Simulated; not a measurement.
# SiC, response to strain and stress

Take SiC (space group P6_3mc, No. 186; a = 3.095 Å, c = 15.187 Å) as the base. Axes: x lies along a and z along c of the hexagonal cell.

Atoms relax in every strained cell; under biaxial strain the out-of-plane vector relaxes, under stress the whole cell.

Level of theory: PBE, scalar-relativistic without spin-orbit coupling.

Candidates:
(a) strain tensor (xx, yy, zz, yz, xz, xy) = (+0.43, +0.26, +1.53, +0.92, −0.50, −0.77) %
(b) uniaxial strain ε_zz = −0.33 %
(c) strain tensor (xx, yy, zz, yz, xz, xy) = (+0.06, +1.91, +1.02, −1.20, −0.81, −1.61) %
(d) biaxial strain −1.68 %, plane normal [001]

Before the change:

The pressure comes out as 0.00 GPa.

Question: Order them by pressure, lowest first.

Answer: (c) strain tensor (xx, yy, zz, yz, xz, xy) = (+0.06, +1.91, +1.02, −1.20, −0.81, −1.61) % (-5.87 GPa), (a) strain tensor (xx, yy, zz, yz, xz, xy) = (+0.43, +0.26, +1.53, +0.92, −0.50, −0.77) % (-4.44 GPa), (b) uniaxial strain ε_zz = −0.33 % (0.71 GPa), (d) biaxial strain −1.68 %, plane normal [001] (6.96 GPa)

Relaxations keep the symmetry of their start, so a distortion to a lower symmetry or another phase is not found.
